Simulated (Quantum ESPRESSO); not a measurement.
The end of a Quantum ESPRESSO log for Yb (Fm-3m, 1 atom in the cell) (DFT, PBE, plane waves, SSSP 1.1.2 efficiency (PBE) pseudopotentials):

```
     Self-consistent Calculation

     iteration #  1     ecut=    50.00 Ry     beta= 0.50

     total energy              =   -1010.79068736 Ry
     estimated scf accuracy    <       0.33651174 Ry

     iteration #  2     ecut=    50.00 Ry     beta= 0.50

     total energy              =   -1008.45905233 Ry
     estimated scf accuracy    <      21.33268087 Ry

     iteration #  3     ecut=    50.00 Ry     beta= 0.50

     total energy              =   -1011.10955542 Ry
     estimated scf accuracy    <       0.19509790 Ry

   [... 8 blocks of this kind left out ...]

     iteration # 12     ecut=    50.00 Ry     beta= 0.50
   [... lines left out ...]

     total energy              =   -1011.10333951 Ry
     estimated scf accuracy    <       0.40502411 Ry

     iteration # 13     ecut=    50.00 Ry     beta= 0.50
     Minimization algorithm failed to find Fermi energy: reverting to bisection
     Possible cause: smearing is larger than the electronic band-gap.

     WARNING: integrated charge=    24.02660883, expected=    24.00000000

 %%%%%%%%%%%%%%%%%%%%%%%%%%%%%%%%%%%%%%%%%%%%%%%%%%%%%%%%%%%%%%%%%%%%%%%%%%%%%%
     Error in routine electrons (1):
     charge is wrong
 %%%%%%%%%%%%%%%%%%%%%%%%%%%%%%%%%%%%%%%%%%%%%%%%%%%%%%%%%%%%%%%%%%%%%%%%%%%%%%

     stopping ...
```

Main settings of its input:

ecutwfc: 50 Ry
ecutrho: 400 Ry
occupations: smearing
smearing: cold
degauss: 0.019992 Ry
potentials: {Yb: Yb.GGA-PBE-paw-v1.0.UPF}
K_POINTS: automatic 14 14 14 0 0 0
conv_thr: 1e-10 Ry
mixing_beta: 0.5

Problem. What can be behind this stop?

Solution. The self-consistency was not settling: the estimated accuracy was back at 0.4 Ry in iteration 12, the search for the Fermi energy fell back to bisection, and the integrated charge was off 24 electrons. Possible causes, not tested here, are cold smearing (whose occupations are not monotonic in energy) with narrow 4f bands near the Fermi level, too strong mixing, or too few empty bands.

The starting cell comes from a database of computed structures (which also holds hypothetical and non-ambient phases and stackings), without a prior relaxation at this level. Its lattice was rescaled by a random factor within 2.5 % of one.
